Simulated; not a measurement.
A 33-atom cell of B interstitial in fcc Cu, charge 0, off equilibrium (a step of a relaxation). Calculation: PBE, PAW (plane waves to 420 eV). 6×6×6 shifted k-points, no spin polarisation. The relaxation began from host sites. No random moves were made, so the site's symmetry is held. Other starts of this defect can end lower.

```
33
Lattice="7.260 0.000 0.000 0.000 7.260 0.000 0.000 0.000 7.260" Properties=species:S:1:pos:R:3 pbc="T T T"
Cu    -0.008    -0.008    -0.008
Cu    -0.041     1.815     1.815
Cu     1.815    -0.041     1.815
Cu     1.815     1.815    -0.041
Cu    -0.008    -0.008     3.638
Cu    -0.007     1.815     5.445
Cu     1.815    -0.007     5.445
Cu     1.815     1.815     3.671
Cu    -0.008     3.638    -0.008
Cu    -0.007     5.445     1.815
Cu     1.815     3.671     1.815
Cu     1.815     5.445    -0.007
Cu    -0.008     3.638     3.638
Cu    -0.002     5.445     5.445
Cu     1.815     3.637     5.445
Cu     1.815     5.445     3.637
Cu     3.638    -0.008    -0.008
Cu     3.671     1.815     1.815
Cu     5.445    -0.007     1.815
Cu     5.445     1.815    -0.007
Cu     3.638    -0.008     3.638
Cu     3.637     1.815     5.445
Cu     5.445    -0.002     5.445
Cu     5.445     1.815     3.637
Cu     3.638     3.638    -0.008
Cu     3.637     5.445     1.815
Cu     5.445     3.637     1.815
Cu     5.445     5.445    -0.002
Cu     3.638     3.638     3.638
Cu     3.632     5.445     5.445
Cu     5.445     3.632     5.445
Cu     5.445     5.445     3.632
B      1.815     1.815     1.815
```

### Question
Which atoms (counted from 1) feel the largest forces, and how much energy is released by the end of this relaxation?

### Answer

```json
[
 {"atom": "Cu2", "Fx": "-1.79", "Fy": "0.00", "Fz": "0.00", "size (eV/Å)": "1.79"},
 {"atom": "Cu3", "Fx": "0.00", "Fy": "-1.79", "Fz": "0.00", "size (eV/Å)": "1.79"},
 {"atom": "Cu4", "Fx": "0.00", "Fy": "0.00", "Fz": "-1.79", "size (eV/Å)": "1.79"},
 {"atom": "Cu8", "Fx": "0.00", "Fy": "0.00", "Fz": "1.79", "size (eV/Å)": "1.79"},
 {"atom": "Cu11", "Fx": "0.00", "Fy": "1.79", "Fz": "0.00", "size (eV/Å)": "1.79"},
 {"atom": "Cu18", "Fx": "1.79", "Fy": "0.00", "Fz": "0.00", "size (eV/Å)": "1.79"}
]
```
Relaxation lowers the energy by 0.52 eV.
